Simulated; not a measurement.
Base system: ZnAu in the CsCl type structure (space group Pm-3m, No. 221; a = 3.1286 Å; relaxed with 0.1 eV smearing). Axes: x, y, z lie along the cube axes.

Now apply this change: a pure shear with ε_yz = ε_zy = 0.0029, atoms relaxed at fixed cell.

Levels (PAW): PBEsol (420 eV, spin-orbit coupling left out); PBEsol+SOC (420 eV, noncollinear with spin-orbit coupling).

The geometry is relaxed with PBEsol.

```
Property          Result
---------------  -------
PBEsol pressure  0.0 GPa
```

Task: Predict the pressure from PBEsol+SOC.

Result: The pressure goes from zero to -0.8 GPa.

Single points use the geometry relaxed with PBEsol. Differences between runs with and without spin-orbit coupling are approximate. The cells carry an imposed strain or load. No phonon test of stability was made.
